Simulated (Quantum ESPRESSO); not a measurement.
Checking a run of Quantum ESPRESSO on AlNi (Pm-3m, 2 atoms in the cell). The aim is a self-consistent single point with DFT, PBE, plane waves, GBRV 1.5 ultrasoft (PBE) pseudopotentials.

Cell that was meant: a = 2.8810 Å, b = 2.8810 Å, c = 2.8810 Å, α = 90.00°, β = 90.00°, γ = 90.00°.

Part of the input:

```fortran
 smearing = 'marzari-vanderbilt',
 degauss = 0.0099958,
 nspin = 2,
 starting_magnetization(2) = 0.667,
/
&electrons
 conv_thr = 1e-10,
 mixing_beta = 0.4,
/
ATOMIC_SPECIES
Al    26.9815  ni_pbe_v1.4.uspp.F.UPF
Ni    58.6934  al_pbe_v1.uspp.F.UPF
CELL_PARAMETERS angstrom
   2.881000000     0.000000000     0.000000000
   0.000000000     2.881000000     0.000000000
   0.000000000     0.000000000     2.881000000
ATOMIC_POSITIONS crystal
Al  0.000000000    0.000000000    0.000000000
Ni  0.500000000    0.500000000    0.500000000
K_POINTS automatic
9 9 9  0 0 0
```

Log, with long lists cut:

```
     Message from routine setup:
     using ibrav=0 with symmetry is DISCOURAGED, use correct ibrav instead
     G-vector sticks info
   [... lines left out ...]
        k(    1) = (   0.0000000   0.0000000   0.0000000), wk =   0.0013717
        k(    2) = (   0.0000000   0.0000000   0.1111111), wk =   0.0082305
        k(    3) = (   0.0000000   0.0000000   0.2222222), wk =   0.0082305
   [... 32 lines left out ...]

     Dense  grid:    21879 G-vectors     FFT dimensions: (  36,  36,  36)

     Smooth grid:     7809 G-vectors     FFT dimensions: (  25,  25,  25)

     Initial potential from superposition of free atoms

     starting charge      18.9975, renormalised to      21.0000
     Self-consistent Calculation

     iteration #  1     ecut=    50.00 Ry     beta= 0.40

     total energy              =    -328.01534027 Ry
     estimated scf accuracy    <      54.37715080 Ry

     total magnetization       =     0.87 Bohr mag/cell
     absolute magnetization    =     0.88 Bohr mag/cell

     iteration #  2     ecut=    50.00 Ry     beta= 0.40

     total energy              =    -349.77949765 Ry
     estimated scf accuracy    <      25.63539559 Ry

     total magnetization       =     0.34 Bohr mag/cell
     absolute magnetization    =     0.34 Bohr mag/cell

   [... lines left out ...]

   [... 14 blocks of this kind left out ...]

     iteration # 18     ecut=    50.00 Ry     beta= 0.40

     total energy              =    -350.08061486 Ry
     estimated scf accuracy    <          4.6E-09 Ry

     total magnetization       =     0.00 Bohr mag/cell
     absolute magnetization    =     0.00 Bohr mag/cell

     iteration # 19     ecut=    50.00 Ry     beta= 0.40

     Magnetic moment per site  (integrated on atomic sphere of radius R)
     atom   1 (R=0.357)  charge= 16.8176  magn= -0.0000
     atom   2 (R=0.357)  charge=  1.2412  magn=  0.0000
     End of self-consistent calculation

     the Fermi energy is    13.8079 ev

!    total energy              =    -350.08061486 Ry
     estimated scf accuracy    <          2.2E-11 Ry
     smearing contrib. (-TS)   =       0.00017502 Ry
     internal energy E=F+TS    =    -350.08078988 Ry

     total magnetization       =    -0.00 Bohr mag/cell
     absolute magnetization    =     0.00 Bohr mag/cell

     convergence has been achieved in  19 iterations

     Forces acting on atoms (cartesian axes, Ry/au):

     atom    1 type  1   force =     0.00000000    0.00000000    0.00000000
     atom    2 type  2   force =     0.00000000    0.00000000    0.00000000

     Total force =     0.000000     Total SCF correction =     0.000000

          total   stress  (Ry/bohr**3)                   (kbar)     P=       20.17
   0.00013714   0.00000000   0.00000000           20.17        0.00        0.00
   0.00000000   0.00013714   0.00000000            0.00       20.17        0.00
   0.00000000   0.00000000   0.00013714            0.00        0.00       20.17

   JOB DONE.
```

Is anything amiss in this input, and did it matter?

The run is not sound. The fault is potential files assigned to the wrong elements. Each file describes one element; swapped files give the atoms the wrong cores and charges. To fix it, match the files to the elements. The run converged in 19 iterations, and against the sound input the pressure hardly changes (2.01 to 2.02 GPa). That is luck of the structure: in this CsCl-type cell the two sites are equivalent, so swapping the elements gives the same crystal with its origin shifted, and the small difference is numerical. Only the labels of the atoms are wrong here. In most other structures a swap would change the results.

An input that runs soundly differs in these lines (not the only fix; some lines may just follow from the change or write a value another way):
```diff
- starting_magnetization(2) = 0.667,
+ starting_magnetization(2) = 0.111,
-Al    26.9815  ni_pbe_v1.4.uspp.F.UPF
-Ni    58.6934  al_pbe_v1.uspp.F.UPF
+Al    26.9815  al_pbe_v1.uspp.F.UPF
+Ni    58.6934  ni_pbe_v1.4.uspp.F.UPF
-Al  0.000000000    0.000000000    0.000000000
-Ni  0.500000000    0.500000000    0.500000000
+Al    0.000000000    0.000000000    0.000000000
+Ni    0.500000000    0.500000000    0.500000000
```

With that input, the run converged in 19 iterations: free energy E − TS -4763.0894 eV; Fermi level (on the code's own zero) 13.81 eV; pressure 2.01 GPa; size of the cell's spin moment 0.00 μB (DFT, PBE, plane waves, GBRV 1.5 ultrasoft (PBE) pseudopotentials).

On the sound input: the starting cell comes from a database of published, mostly measured structures (it also holds non-ambient and calculated ones), without a prior relaxation at this level. The starting moments vanished: the run ended non-magnetic, which need not be the lowest state.
